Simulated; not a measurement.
A self-consistent single point of the (110) slab of HgI2 (cut from a parent of space group no. 36; 12 atoms in the cell) with the unnamed code.

Computed with PBEsol, default PAW files made with PBE (plane waves; the unnamed code).

```xyz
12
Lattice="13.9267 0.0000 0.0000 0.0000 4.4557 0.0000 0.0000 0.0000 21.5252" Properties=species:S:1:pos:R:3 pbc="T T T"
Hg     0.0174     1.0963     8.0630
Hg     6.9807     3.0282     9.3502
Hg     0.0174     2.8124    12.1750
Hg     6.9807     0.2886    13.4622
I      8.7891     1.4287     8.2845
I      1.8258     2.6958     9.1287
I      5.1660     0.1680    10.4132
I     12.1293     3.9565     7.0000
I      8.7891     3.1448    12.3965
I      1.8258     4.4119    13.2407
I      5.1660     1.8841    14.5252
I     12.1293     1.2169    11.1120
```

Reference input (self-consistent single point, DFT, PBEsol, plane waves, default PAW files made with PBE): basis.ecutwfc = 30.9 Ry; kpoints.mp_grid.grid = 1 3 1; hamiltonian.xc = pbesol; hamiltonian.pseudopotentials = {kind: paw} (the program's default PAW files); scf.occupations.method = fermi_dirac; scf.occupations.width = 0.0015 Ry. This run's input differs from it in these lines:

Unnamed-code input:
```diff
@@ -22,3 +22,3 @@
 kpoints:
-  mp_grid: { grid: [1, 3, 1] }
+  mp_grid: { grid: [3, 9, 1] }
 hamiltonian:
```

The program printed (abridged):

```
SCF iter   1: F=—  HF=-114132.939984 eV  |F-HF|=—  |Δ(HF+E_count)|=         —  Δρ=1.20e-3  dr2=2.43e-2  ethr=1.77e-3  ⟨swp⟩=10.8  Hψ=6359  notcnv=0  defer=67
all-band conjugate gradients solve this SCF's bands
preconditioner: auto → Resta (q_TF=auto, 2.014 Å⁻¹)
SCF iter   2: F=—  HF=-114132.956778 eV  |F-HF|=—  |Δ(HF+E_count)|=   1.68e-2  Δρ=7.65e-4  dr2=1.85e-2  ethr=1.12e-5  ⟨swp⟩=3.8  Hψ=3006  notcnv=0  defer=180
   [... lines left out ...]
SCF iter   5: F=—  HF=-114132.954120 eV  |F-HF|=—  |Δ(HF+E_count)|=   6.51e-5  Δρ=5.34e-5  dr2=1.47e-4  ethr=2.80e-7  ⟨swp⟩=2.0  Hψ=1360  notcnv=0  defer=180
SCF iter   6: F=—  HF=-114132.954104 eV  |F-HF|=—  |Δ(HF+E_count)|=   1.68e-5  Δρ=1.64e-5  dr2=8.66e-6  ethr=6.82e-8  ⟨swp⟩=2.0  Hψ=1337  notcnv=0  defer=180
SCF iter   7: F=—  HF=-114132.954369 eV  |F-HF|=—  |Δ(HF+E_count)|=   2.65e-4  Δρ=4.59e-6  dr2=5.45e-7  ethr=4.01e-9  ⟨swp⟩=2.0  Hψ=1636  notcnv=0  defer=180
SCF iter   8: F=-114132.954369 eV  HF=-114132.954369 eV  |F-HF|=7.28e-9  |Δ(HF+E_count)|=   3.08e-7  Δρ=1.74e-6  dr2=7.54e-8  ethr=4.63e-11  ⟨swp⟩=19.1  Hψ=7868  notcnv=0
SCF 1 converged in 8 iterations: F = -114132.954369 eV  dr2 = 7.54e-8
Free energy (F): -114132.954369 eV
Internal energy: -114132.954369 eV  (E = F + TS)
E sigma→0 (E₀):  -114132.954369 eV
Fermi energy:    -1.044069 eV
--- Forces (eV/Å), atoms counted from 1 ---
  atom   1  Hg    -0.22773959    -0.02384956     0.10129257
  atom   2  Hg     0.21926361    -0.04306005     0.07137396
  atom   3  Hg     0.21926361     0.04306005    -0.07137396
  atom   4  Hg    -0.22773959     0.02384956    -0.10129257
  atom   5  I     -0.20471424     0.09340914     0.07157936
  atom   6  I     -0.06343416    -0.05860396    -0.09026443
  atom   7  I      0.05241950    -0.06826436    -0.07867068
  atom   8  I      0.22420352     0.10486653     0.10315694
  atom   9  I     -0.06343416     0.05860396     0.09026443
   [... lines left out ...]
  atom  12  I      0.05241950     0.06826436     0.07867068
--- Stress (GPa, compression-positive) ---
       -0.402904       0.000000       0.000000
        0.000000      -0.357224      -0.091460
        0.000000      -0.091460      -0.183554
  P = ⅓ Tr σ = -0.3146 GPa (-3.146 kbar)
  The stress holds the Pulay correction. Without it, at fixed plane waves, as pw.x and ABINIT print it: P = -0.3231 GPa
```

The run converged in 8 iterations. Against the reference run the free energy goes down by 10.9 meV/atom, the largest force moves little (0.270 to 0.268 eV/Å) and the gap on the mesh moves little (2.332 to 2.339 eV).

The starting cell comes from a database of computed structures (which also holds hypothetical and non-ambient phases and stackings), without a prior relaxation at this level. The slab is cut from that crystal, and its faces are unrelaxed. Its lattice was rescaled by up to half a per cent. Spin-orbit coupling is off. Spin polarisation is off, though cut faces can carry moments; a gap of a slab can lie between surface states.

Cost on one core of a shared machine: roughly 3 min.
